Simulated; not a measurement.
Structure of amorphous Al28O45W (periodic cell):

```
Al28WO45
1.0
    9.70168     0.48068     0.20687
    0.48068     8.89917    -0.08064
    0.20687    -0.08064     9.53167
Al O W
28 45 1
Direct
  0.37560   0.34838   0.14430
  0.71744   0.91690   0.36154
  0.79224   0.45437   0.06154
  0.67455   0.17999   0.01594
  0.22261   0.45943   0.38113
  0.93194   0.39845   0.49677
  0.51901   0.96903   0.90605
  0.93977   0.65321   0.22629
  0.51225   0.47369   0.56187
  0.21256   0.81606   0.49776
  0.71125   0.59688   0.38694
  0.94068   0.22363   0.78847
  0.27010   0.24659   0.54387
  0.68267   0.81718   0.11041
  0.66839   0.11382   0.64739
  0.46193   0.61953   0.99894
  0.07662   0.08303   0.35087
  0.23788   0.63070   0.77946
  0.40446   0.69890   0.31153
  0.12451   0.41351   0.01480
  0.94862   0.67908   0.85837
  0.99164   0.93136   0.66114
  0.70250   0.77089   0.66533
  0.75554   0.24609   0.34441
  0.39891   0.01017   0.28969
  0.21412   0.13183   0.83660
  0.44192   0.33667   0.81773
  0.71657   0.45341   0.78610
  0.69093   0.09634   0.44684
  0.55303   0.78041   0.98296
  0.64096   0.59306   0.67141
  0.59133   0.30708   0.67337
  0.93699   0.22447   0.37910
  0.79195   0.29474   0.91467
  0.57286   0.89484   0.26058
  0.83992   0.84306   0.22455
  0.24500   0.12544   0.39510
  0.31001   0.99030   0.93104
  0.37161   0.87383   0.43615
  0.96366   0.49007   0.10560
  0.88393   0.38385   0.68070
  0.08897   0.08397   0.71552
  0.91521   0.56713   0.39066
  0.80046   0.58749   0.91024
  0.20001   0.39261   0.20908
  0.53197   0.17125   0.90324
  0.16418   0.77746   0.67189
  0.43036   0.54375   0.16885
  0.11942   0.38127   0.51586
  0.72487   0.40695   0.44980
  0.72542   0.28690   0.16618
  0.72533   0.77755   0.48210
  0.38289   0.36825   0.45802
  0.56099   0.46230   0.91535
  0.29805   0.69804   0.94140
  0.84181   0.08212   0.69785
  0.88183   0.78058   0.71240
  0.37709   0.50855   0.70794
  0.32820   0.21092   0.71384
  0.31179   0.36358   0.96775
  0.33373   0.84883   0.18213
  0.45113   0.17013   0.19301
  0.04999   0.93022   0.46963
  0.52749   0.60486   0.42067
  0.09611   0.54473   0.85719
  0.10333   0.71842   0.16940
  0.07313   0.24971   0.92331
  0.09774   0.02499   0.16798
  0.03501   0.83969   0.93504
  0.59688   0.94379   0.71964
  0.69767   0.98314   0.00866
  0.24045   0.64923   0.39487
  0.72301   0.61210   0.18755
  0.17477   0.85991   0.06279
```

Methods: PBE, scalar-relativistic without spin-orbit coupling; r2SCAN, scalar-relativistic without spin-orbit coupling; HSE06, scalar-relativistic without spin-orbit coupling. Neutral PBE cell, which sets geometry, pressure and energy: sampling: a 2×2×2 Γ-centred mesh; Fermi-Dirac width 0.02 eV; no spin polarisation. Exact exchange is cut at the faces of this 9 Å cell, which leaves hybrid gaps a finite-size error.

It comes from a melt-quench run on a machine-learned potential (CHGNet), relaxed afterwards by DFT. O atoms were pushed apart under 1.9 Å during the dynamics, to hinder bonds among them. The hot cell started wider than the set density and was brought back towards it in steps. It is the lowest in DFT energy of 2 quenches. It is a model cell: composition and starting density were chosen by hand, and all elements were melted together. No dispersion term was used. Its density started from a set value of 3.36 and ended at 3.36 g/cm³. Cooling (nominally 340 K/ps over its main leg) ran many orders faster than in experiment, which tends to leave more defects and strain. Values belong to this one cell and scatter from quench to quench. The volume was held where the preparation left it and the shape relaxed.

**Question.** Give the pressure, the energy against reference phases and the spacing of the highest filled and lowest empty levels.

**Answer.** 
```json
{
 "Pressure on a 2×2×2 Γ-centred mesh": "-0.42 GPa",
 "Largest force and stress component on that mesh (the relaxation ran on the zone centre alone)": "0.06 eV/Å and 0.6 GPa",
 "Energy relative to corundum + WO3 (P4/nmm) (lowest mix at this level among the phases computed, not always the ambient ones)": "0.155 eV/atom",
 "Gap between localised states on a 2×2×2 Γ-centred mesh (PBE)": "2.64 eV",
 "Gap between localised states at the zone centre (PBE)": "2.65 eV",
 "Gap between localised states at the zone centre (r2SCAN)": "2.96 eV",
 "Gap between localised states at the zone centre (HSE06)": "4.10 eV",
 "Distance between the nearest levels spread over more than a fifth of the atoms or a third of the atoms of their main element (six at least) (PBE, zone centre)": "3.98 eV"
}
```

**Question.** At PBE and the zone centre, how localised are the states just below and above the Fermi level (participation number: the atoms over which a state spreads)?

**Answer.** The highest filled state is spread over 5.2 atoms' worth, largest on O64, with weights by element (charge in smoothed Voronoi cells) O 0.95, Al 0.05, W 0.00. The lowest empty state is spread over 3.2 atoms' worth, largest on W74, with weights by element (charge in smoothed Voronoi cells) W 0.53, O 0.39, Al 0.08.

At PBE the levels at both edges of the gap are localised (band-tail or defect states), and the nearest spread-out levels lie 4.0 eV apart at the zone centre.

Neighbours within Al-Al 2.66 Å, Al-O 2.36 Å, Al-W 2.85 Å, O-O 1.58 Å, O-W 2.51 Å, W-W 3.04 Å count as bonded. Two cations that share two anions don't count as bonded, nor two that share one unless they lie closer than Al-Al 2.59 Å, Al-W 2.77 Å, W-W 2.95 Å.

Added carriers, by PBE, scalar-relativistic without spin-orbit coupling run with an electronic-structure code on the zone centre alone. Charged cells keep the cell fixed and stand in a uniform background, with no image correction, at a width of 0.01 eV; where the count is odd the moment is locked at 1 μB, unless the neutral cell bore moments. Each starts from the undistorted neutral geometry alone. PBE's self-interaction favours spread-out carriers, so it can miss traps that a hybrid finds.

**Question.** What happens at PBE when the cell takes an extra electron and the atoms relax?

**Answer.** Relaxation lowers the charged cell by 0.42 eV. The largest moves are O66 0.35 Å, O69 0.31 Å, Al22 0.28 Å, O40 0.15 Å. The level that holds the added charge spreads over 3.2 atoms' worth, most on W74 (weight 0.54): a localised (trapped) carrier, which neighbours of that atom can share. Bonds formed: Al22-O69. Made neutral again at that geometry, the cell lies +0.71 eV from the neutral start.

**Question.** What happens at PBE when the cell takes a hole and the atoms relax?

**Answer.** Relaxation lowers the charged cell by 0.31 eV. The largest moves are O50 0.34 Å, O64 0.21 Å, Al19 0.14 Å, Al6 0.12 Å. The level that was emptied spreads over 4.2 atoms' worth, most on O39 (weight 0.37): a localised (trapped) carrier, which neighbours of that atom can share. Bonds broken: Al6-O50. Made neutral again at that geometry, the cell lies +0.79 eV from the neutral start.
